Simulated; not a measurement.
Surface dipole of C on the unreconstructed (0001) surface of hcp Ti against coverage, at the site 'hollow Ti-Ti-Ti over Ti at depth 2.2 Å', the lowest in the largest cell among the sites where it stayed whole and in place in three cells or more (slabs this thin don't tell apart sites within some 0.05 eV). Each cell holds one C; the change of the work function counts from the clean slab in the same cell, the adsorption energy from an atom of graphite (no zero-point or thermal terms).

Method: PBE (plane waves to 420 eV, PAW).

Slabs of 4 planes (6.8 Å), the lower half held, dipole-corrected, Fermi-Dirac smearing 0.1 eV, no spin-orbit coupling.

```
area an adsorbate A (Å²)  k-mesh  Δφ (eV)  E_ads (eV)  height (Å)  moment of the cell (μB)
------------------------  ------  -------  ----------  ----------  -----------------------
29.9                         6x6     0.41       -0.04        0.82                  no spin
15.0                        6x12     0.72        0.45        0.85                  no spin
7.5                        12x12     2.15        1.45        0.83                  no spin
```

**Question.** Work out the dipole that each adsorbate adds along the outward normal, from the Helmholtz relation, and say how it changes with coverage.

**Answer.** A sheet of dipoles p at n = 1/A per area shifts the vacuum level, Δφ = −e n p/ε₀, so p = −ε₀ A Δφ/e with ε₀ = 0.005526 e/(V·Å) and 1 e·Å = 4.803 D. A = 29.9 Å²: p = -0.068 e·Å = -0.33 D. A = 15.0 Å²: p = -0.060 e·Å = -0.29 D. A = 7.5 Å²: p = -0.089 e·Å = -0.43 D. The dipole points into the surface at the lowest coverage (positive end inward, raising the work function) and reaches 132 % of that size in the densest layer.

Topping's model of dipoles that weaken each other is not fitted: it wants three cells n × n with a clear dipole that keeps its sign and shrinks with coverage.

Binding. From the thinnest to the densest layer E_ads moves by 1.48 eV: binding is weaker in the densest layer. The k-meshes are equally dense in all three cells, but the slabs are thin, which leaves some hundredths of an eV open.
